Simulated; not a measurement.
# Nb2O5 (C2/m, No. 12, 7 atoms in the cell; start mp-1595)

All values below come from r²SCAN (PAW).

Numerical settings: plane-wave cutoff 560 eV, 10×10×8 k mesh (along the axes of the cell as run), Fermi–Dirac smearing 0.01 eV, no spin polarisation, scalar-relativistic PAW data made under PBE.

Cell (relaxed at this level):

Nb₂O₅ is taken in the monoclinic space group C2/m (No. 12), Pearson symbol mS14. Conventional cell: a = 12.8948 Å, b = 3.8240 Å, c = 3.9825 Å, α = γ = 90.00°, β = 90.71°. Nb on 4i is coordinated by 1 O at 1.774 Å and 3 O at 1.903–1.992 Å and 2 O at 2.199–2.209 Å. O1 on 4i sees 1 Nb at 1.774 Å and 1 Nb at 2.209 Å (linear). O2 on 2a is surrounded by 2 Nb at 1.903 Å (linear). O3 on 4i is coordinated by 2 Nb at 1.992 Å and 1 Nb at 2.199 Å. (Neighbours: up to the widest gap in distance over summed covalent radii, below 1.35, at either atom; cation-cation and far metal-metal contacts left out.)
(The calculation used a cell of 7 atoms; values per cell refer to that cell.)

- band gap: 2.74 eV (on the SCF k mesh)
- direct gap at Γ: 3.73 eV
- bulk modulus: 154 GPa

Note: the relaxation could not lower the start's symmetry, so the cell can be a saddle point above a distorted one; the bulk modulus is −V dP/dV from two relaxed cells at ±2 % in volume.

Spin–orbit coupling is not included.

The computed numbers hold no vibrational or temperature effects.

The result took around 12 core-minutes (rough).

A start named mp-… is a Materials Project structure, which need not be a measured phase.
